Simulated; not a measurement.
Base system: ZnCu₂SnS₄ (space group I-4, No. 82).

```xyz
8
Lattice="-2.7342 2.7342 5.4674 2.7342 -2.7342 5.4674 2.7342 2.7342 -5.4674" Properties=species:S:1:pos:R:3 pbc="T T T"
Cu     0.0000     0.0000     0.0000
Cu     0.0000     2.7342     2.7337
Zn     2.7342     0.0000     2.7337
Sn     0.0000     0.0000     5.4674
S      1.4127     1.4561     4.0525
S      1.3215     1.2781    -1.4149
S      1.4561    -1.4127     6.8824
S      1.2781     4.1469     1.4149
```

Cartesian axes are those of the cell as printed.

Computed with PBE (PAW, scalar-relativistic without spin-orbit coupling).

Strains are applied to the cell and any free atomic positions relax.

One change was made to it. Results:

The energy grows by 1.0 meV/atom; the pressure (mean of the normal stresses, compression positive) goes from zero to 0.9 GPa.

Task: Which of these changes matches the shifts?
(A) uniaxial strain ε_zz = −5.04 %
(B) uniaxial strain ε_zz = −1.30 %
(C) isotropic strain −1.26 %
(D) uniaxial strain ε_xx = −5.52 %

Result: B, uniaxial strain ε_zz = −1.30 %. For comparison, the energy relative to the base in the other runs: uniaxial strain ε_zz = −5.04 % gives +16 meV/atom; isotropic strain −1.26 % gives +6.5 meV/atom; uniaxial strain ε_xx = −5.52 % gives +19 meV/atom.

No phonon test of stability was made. The final runs are not spin-polarised. Gaps under 0.05 eV, about the width of the smearing, are given as zero.
